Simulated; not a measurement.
Starting structure for S on the 1x1 (101) surface of anatase TiO2 (cut with top plane O), one in a 2x1 cell, started at the site 'hollow O-O-O over O at depth 4.4 Å'.

Host crystal: anatase TiO2, with a band gap (PBE, scalar-relativistic without spin-orbit coupling).

```xyz
37
Lattice="7.5975 0.0000 0.0000 1.8994 5.2090 0.0000 0.0000 0.0000 28.5000" Properties=species:S:1:pos:R:3 pbc="T T T"
O      1.8994     2.2734     9.5548
O      5.6981     2.2734     9.5548
Ti     1.8994     3.8696    10.4672
Ti     5.6981     3.8696    10.4672
O      3.7988     4.3968    10.2347
O      7.5975     4.3968    10.2347
O      3.7988     0.6610    10.9426
O      7.5975     0.6610    10.9426
Ti     1.8994     1.0646    10.9433
Ti     5.6981     1.0646    10.9433
O      1.8994     2.8956    11.9562
O      5.6981     2.8956    11.9562
O      1.8994     0.6402    13.0347
O      5.6981     0.6402    13.0347
Ti     1.8994     2.3918    13.9586
Ti     5.6982     2.3918    13.9586
O      3.7988     2.8112    14.0001
O      7.5975     2.8112    14.0001
O      1.8994     4.3244    14.4999
O      5.6981     4.3244    14.4999
Ti     3.7987     4.7437    14.5414
Ti     7.5975     4.7437    14.5414
O      1.8994     1.2863    15.4653
O      5.6981     1.2863    15.4653
O      3.7987     4.2399    16.5438
O      7.5975     4.2399    16.5438
Ti     1.8994     0.8619    17.5567
Ti     5.6981     0.8619    17.5567
O      3.7988     1.2655    17.5574
O      7.5975     1.2655    17.5574
O      1.8994     2.7387    18.2653
O      5.6981     2.7387    18.2653
Ti     3.7988     3.2660    18.0328
Ti     7.5975     3.2660    18.0328
O      3.7988     4.8621    18.9452
O      7.5975     4.8621    18.9452
S      1.8994     4.6499    19.7252
```

Computed with PBE (plane waves to 420 eV, PAW).

Model: 37-atom slab, 9.4 Å thick at the start under the adsorbate (thin: gaps and levels are the slab's own), 3x4x1 mesh, Fermi-Dirac 0.01 eV, dipole correction, 14 atoms held, the rest relaxed; no symmetry held; spin-polarised, no spin-orbit, no U, no dispersion correction. Held atoms (counted from 1): 1, 2, 3, 4, 5, 6, 7, 8, 9, 10, 11, 12, 13, 14.

Task: Which atoms move most when this structure relaxes, how far, and what energy is gained?

Result: the energy falls by 3.04 eV; the adsorbate paired with a surface O atom. The run ends with a moment of 0.0 μB a cell. At the end it is bonded to O + Ti. In PBE it is, or lies within 0.03 eV of, the lowest of the starts that converged. Moves over a fifth of the largest (Å, atoms counted from 1):

```csv
atom,Δx,Δy,Δz
S37,1.92,1.23,0.40
```

Path of the relaxation:

```
step  E − E_final (eV)  largest force component (eV/Å)
----  ----------------  ------------------------------
1                3.044                           1.871
4                2.087                           0.374
6                1.980                           1.263
9                1.159                           0.966
12               0.666                           0.344
15               0.381                           0.925
17               0.109                           0.737
22               0.000                           0.028
```
